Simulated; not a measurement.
## BAs, alloy series

Start from BAs in the zinc blende structure (space group F-43m, No. 216; a = 4.784 Å).

The other end (x = 1) is BP in the zinc blende structure (space group F-43m, No. 216): 11.67 Å³/atom, gap 1.41 eV.

P replaces a fraction x of As; each row is one arrangement (x, atoms in the cell, starting space group or random), fully relaxed.

All numbers come from Kohn–Sham DFT with the r2SCAN functional, run with PAW and 500 eV plane waves, without spin-orbit coupling.

Notes on the quantities. gap character: in this cell's own zone, which can be folded.

```tsv
change	mixing energy	gap character	shortest interatomic distance	band gap
base	–	–	2.071 Å	1.38 eV
x(P) = 0.25, 8 atoms, Pmm2	+8 meV/atom	indirect, Γ → Γ–Z (40 % along)	1.970 Å	1.31 eV
x(P) = 0.25, 8 atoms, P-4m2	+13 meV/atom	indirect, Γ → Z	2.000 Å	1.12 eV
x(P) = 0.25, 8 atoms, Cm	+9 meV/atom	indirect, Γ → k = (0.400, 0.400, -0.167) in the run's primitive reciprocal basis	…	1.32 eV
x(P) = 0.333, 6 atoms, Imm2	+7 meV/atom	indirect, Γ → G₀–X (50 % along)	1.959 Å	1.31 eV
x(P) = 0.5, 8 atoms, Pmn2_1	+10 meV/atom	indirect, Γ → Γ–Z (40 % along)	1.953 Å	1.29 eV
x(P) = 0.5, 8 atoms, Cm	+10 meV/atom	indirect, Γ → k = (0.400, 0.400, -0.167) in the run's primitive reciprocal basis	1.953 Å	1.32 eV
x(P) = 0.667, 6 atoms, I-4m2	+14 meV/atom	indirect, Γ → k = (0.143, 0.143, -0.143) in the run's primitive reciprocal basis	1.974 Å	1.25 eV
```

Q: Fill in the withheld entries from the trend.

A: 
- x(P) = 0.25, 8 atoms, Cm, shortest interatomic distance: 1.965 Å

Each cell is one ordered arrangement of few atoms, which overstates ordering effects compared with a random alloy. No phonon test of stability was made. Labels are those of the standard path for the cell's own space group.
